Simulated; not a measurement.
Antifluorite Na2Te was calculated with r²SCAN (plane waves, PAW).

Numerical settings: plane-wave cutoff 500 eV, 10×10×10 k mesh, Fermi–Dirac smearing 0.05 eV, scalar-relativistic PAW data made under PBE.

Cell (relaxed at this level):

```cif
data_Na8Te4
_chemical_formula_sum 'Na8 Te4'
_space_group_name_H-M_alt 'Fm-3m'
_space_group_IT_number 225
_space_group_name_Hall '-F 4 2 3'
_cell_length_a 7.27853
_cell_length_b 7.27853
_cell_length_c 7.27853
_cell_angle_alpha 90.000
_cell_angle_beta 90.000
_cell_angle_gamma 90.000
loop_
_atom_site_label
_atom_site_type_symbol
_atom_site_symmetry_multiplicity
_atom_site_Wyckoff_symbol
_atom_site_fract_x
_atom_site_fract_y
_atom_site_fract_z
_atom_site_occupancy
Na1 Na 8 c 0.25000 0.25000 0.25000 1
Te1 Te 4 a 0.00000 0.00000 0.00000 1
```
(The calculation used a cell of 3 atoms; values per cell refer to that cell.)

Q: Predict the band gap.

A: 
band gap: 2.67 eV (on the SCF k mesh)

Spin–orbit coupling is not included; with these elements it can move the gap by several tenths of an eV or more.

The computed numbers hold no vibrational or temperature effects.

The program is a quantum-chemistry and plane-wave code.
